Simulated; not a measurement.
This concerns the formation energy of ZnSnO3 (R3c) from the elements. Reaction: Zn (hcp) + Sn (white tin) + 3/2 O2 (gas) → ZnSnO3 (R3c). A negative value means that the right-hand side lies lower. The value is per atom of the solid.

ZnSnO3 (R3c), 10 atoms in the cell; this is a cell whose start was taken from, or built on, an entry of a structure database, and that this text hasn't matched to a measured one, k-point mesh 8×8×8 on the run's own vectors.
```
CELL_PARAMETERS angstrom
     -2.67100     4.62630     0.00000
     -5.34199     0.00000     0.00000
     -2.67100     1.54210     4.73690
ATOMIC_POSITIONS crystal
  Zn 0.28348 0.28348 0.14957
  Zn 0.78348 0.78348 0.64957
  Sn 0.00184 0.00184 0.99448
  Sn 0.50184 0.50184 0.49448
  O  0.21331 0.89322 0.28673
  O  0.89322 0.60674 0.28673
  O  0.60674 0.21331 0.28673
  O  0.71331 0.10674 0.78673
  O  0.39322 0.71331 0.78673
  O  0.10674 0.39322 0.78673
```

Zn (hcp, P6₃/mmc), 2 atoms in the cell, k-point mesh 30×30×12 on the run's own vectors. Conventional cell: a = b = 2.647 Å, c = 5.025 Å, α = β = 90.00°, γ = 120.00°.

Sn (white tin, I4₁/amd), 2 atoms in the cell, k-point mesh 22×22×22 on the run's own vectors. Conventional cell: a = b = 5.9457 Å, c = 3.2168 Å, α = β = γ = 90.00°.

An isolated O2 molecule (triplet) in a box of 11 × 11 × 13 Å.

Computed with an electronic-structure code (plane waves, PAW), its PAW set soft_1, cutoff 420 eV. The structures are at rest with PBE; other levels are single points on them. HSE06 runs on coarser k-point meshes, mended by the PBE difference between the two meshes. Some cells are metallic or hold partly filled levels, where a hybrid on a coarse mesh is less sure. Neutral cells; Fermi-Dirac smearing of at most 0.10 eV in the solids, energies taken to zero width. The lattices are those relaxed with PBE, so at other levels the solids can be strained, which adds to the spread. A dispersion term (D3(BJ), or D4 for r2SCAN) was computed beside these levels and is taken off wherever the name lacks it. Space groups of crystals are read within 0.01 Å. No zero-point or thermal terms. The structures are the rest points that the relaxations reached, not proven lowest. The runs are scalar-relativistic, without spin-orbit coupling.

Problem. What is the computed value (PBE)?

Solution. -1.50 eV/atom, for Zn (hcp) + Sn (white tin) + 3/2 O2 (gas) → ZnSnO3 (R3c).

Problem. How does the value move with the functional?

Solution. 
```csv
Functional,value (eV/atom),less PBE
HSE06,-1.60,-0.10
```

The levels shown span 0.10 eV/atom, from HSE06 (-1.60) to PBE (-1.50).

The program is a quantum-chemistry and plane-wave code.
